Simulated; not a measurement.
Relaxation of the outer planes of the (0001) surface of W2C in its 1x1 cell (cut with top plane C, bottom plane C), outermost plane spacing 1.18 Å in the ideal cut (one of several cuts of this face), with 1 C a cell over the bulk's ratio.

Calculation: PBE (plane waves to 420 eV, PAW).

Model: 19-atom slab, C7W12, 9.6 Å thick at the start (thin: gaps and levels are the slab's own), 8x8x1 mesh, Fermi-Dirac 0.1 eV, dipole correction, all atoms relaxed; symmetry of the start imposed; no spin, no spin-orbit, no U.

```json
[
 {"plane": "1", "atoms": "C", "bulk spacing to the next (Å)": "1.183", "relaxed spacing (Å)": "1.116", "change (%)": "-5.7", "rumpling (Å)": "0.00"},
 {"plane": "2", "atoms": "3 W", "bulk spacing to the next (Å)": "1.206", "relaxed spacing (Å)": "1.127", "change (%)": "-6.5", "rumpling (Å)": "0.00"}
]
```
